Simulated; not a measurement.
# Ge2Sb2Te5 (space group P-3m1, No. 164)

```
CELL_PARAMETERS angstrom
      4.29363     0.00000     0.00000
     -2.14681     3.71839     0.00000
      0.00000     0.00000    17.63592
ATOMIC_POSITIONS crystal
  Te 0.00000 0.00000 0.00000
  Ge 0.66667 0.33333 0.09824
  Ge 0.33333 0.66667 0.90176
  Te 0.33333 0.66667 0.19409
  Te 0.66667 0.33333 0.80591
  Sb 0.00000 0.00000 0.30944
  Sb 0.00000 0.00000 0.69056
  Te 0.66667 0.33333 0.40641
  Te 0.33333 0.66667 0.59359
```

Method: PBE (PAW; 420 eV plane waves; no SOC), earlier PAW set. Γ-centred 9×9×2 mesh, Fermi–Dirac width 0.05 eV.

| Quantity | Result |
|---|---|
| Volume per atom | 31.28 Å³ |
| Density | 6.06 g/cm³ |
| Band gap | 0.53 eV, indirect, Γ → K–Γ (87 % along) |
| Hole mass | 0.52 mₑ along c, 0.12 mₑ across |
| Total energy | -6273.374 eV/atom (σ→0; compares only within this code and set-up) |

Spin-orbit coupling, missing from the scalar runs, can matter with Sb and Te. Effective masses come from finite differences of ±0.01 Å⁻¹. Stability against distortions was not tested.
